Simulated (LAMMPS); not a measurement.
Molecular dynamics of a symmetric tilt boundary about [001] in Ni (fcc), boundary plane (310).

Computed with classical MD, pair style eam/alloy, file CuNi.eam.alloy; code LAMMPS.

Σ5, energy 1.15 J/m² at 0 K; heated in steps, 60 ps sampled at each, free outer surfaces; steps at which the grains lost their order are left out.

| T (K) | disordered width (Å) | disordered share in the grains |
|---|---|---|
| 864 | 1.4 | 0.00 |
| 1210 | … | 0.00 |
| 1382 | … | 0.00 |

Problem. What belongs in the gaps?

Solution. 
- 1382, disordered width (Å): 4.8
- 1210, disordered width (Å): 3.0
